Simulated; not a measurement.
Base system: Ti₃AlN in the anti-perovskite structure (space group Pm-3m, No. 221; a = 4.086 Å; a cell from a computed database, its experimental status unchecked). Axes: x, y, z lie along the cube axes.

All numbers come from PBEsol (PAW; 420 eV plane waves; without spin-orbit coupling).

Before the change:

| Property | Result |
|---|---|
| Pressure | 0.0 GPa |
| Band gap | zero |
| Shortest interatomic distance | 2.043 Å |

Modification: a pure shear with ε_xz = ε_zx = 0.0298; the atoms relax in the strained cell.

### Question
What happens to the energy relative to the base, pressure, band gap and shortest interatomic distance?

### Answer
The energy rises by 9.6 meV/atom; the pressure (mean of the normal stresses, compression positive) goes from zero to 0.3 GPa; the band gap is still zero; the shortest interatomic distance is still 2.043 Å.

Without a gap, meshes like the base's 11×11×11 leave anisotropic stresses uncertain by several tenths of a GPa, and small strain energies with them. Whether these cells are dynamically stable was not tested. The final runs are not spin-polarised. Both cells are metallic, with overlapping bands and many states at the Fermi level.
